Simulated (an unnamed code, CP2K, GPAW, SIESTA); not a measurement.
**One structure in several programs: TlCl (Pm-3m, 2 atoms in the cell)**

Band-structure calculation.

```
CELL_PARAMETERS angstrom
      3.84000     0.00000     0.00000
      0.00000     3.84000     0.00000
      0.00000     0.00000     3.84000
ATOMIC_POSITIONS crystal
  Tl 0.00000 0.00000 0.00000
  Cl 0.50000 0.50000 0.50000
```

Shared settings, as the unnamed code writes them: kpoints.mp_grid.grid = 7 7 7; scf.occupations.method = fermi_dirac; scf.occupations.width = 0.0015 Ry. Potentials and cutoffs stand in the table.

```json
[
 {"code": "unnamed code", "model": "PBE, default PAW files", "gap along the path (eV)": "2.09", "smallest direct gap (eV)": "2.09", "cutoff": "30.9 Ry"},
 {"code": "GPAW", "model": "PBE, GPAW PAW datasets PBE (gpaw-data 1.0.1)", "gap along the path (eV)": "2.04", "smallest direct gap (eV)": "2.04", "cutoff": "550 eV"},
 {"code": "SIESTA", "model": "GGA PBE, numerical atomic orbitals DZP, PseudoDojo PBE standard norm-conserving potentials (rewritten from UPF to PSML)", "gap along the path (eV)": "2.10", "smallest direct gap (eV)": "2.10", "cutoff": "grid 300 Ry"},
 {"code": "CP2K", "model": "PBE, GPW, DZVP-MOLOPT-SR-GTH basis, GTH-PBE potentials (GTH_POTENTIALS)", "gap along the path (eV)": "2.03", "smallest direct gap (eV)": "2.03", "cutoff": "grid 500 Ry"}
]
```

On the unnamed code's run: spin-orbit coupling is off.

The spread over the programs that give each value: gap along the path within 0.07 eV; smallest direct gap within 0.07 eV.

SIESTA and CP2K use small atom-centred bases, whose incompleteness enters pressures, forces and empty levels differently from a plane-wave cutoff.

The starting cell has typed, rounded lattice constants, without a prior relaxation at this level.

Left out of this page: Quantum ESPRESSO, Elk and FLEUR (not drawn, or without a comparable value); ABINIT (failed or unconverged).

Keys are those of the unnamed code.
